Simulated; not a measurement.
## A computed series for Mg2FeH6: pressure series

Take Mg₂FeH₆ (space group Fm-3m, No. 225; a = 6.3440 Å; non-magnetic) as the base.

Cell and atoms are relaxed at each pressure.

Level of theory: PBEsol/PAW, scalar-relativistic without spin-orbit coupling.

```
P (GPa)  V (Å³/atom)
-------  -----------
-1.98          7.271
-1.00          7.180
0.29           7.067
0.69           7.034
1.50           6.970
3.00           6.857
5.00           6.719
7.50           6.564
10.00          6.424
```

A third-order Birch–Murnaghan fit to these points gives V₀ = 7.09 Å³/atom, B₀ = 83 GPa and B₀′ = 3.9. At pressure 10 GPa the volume is 90.6 % of V₀.

Between the base and pressure 10 GPa the gap moves from 1.80 eV to 1.87 eV, a mean slope of 7.3 meV/GPa.

Load acts through the strain it causes; cell and atoms are relaxed under it. Relaxations started from symmetric cells, and stability against distortions was not tested. Competing phases were not computed, and the real material may leave this structure well within this range. Seeded moments were not kept for the base. The final runs are not spin-polarised.
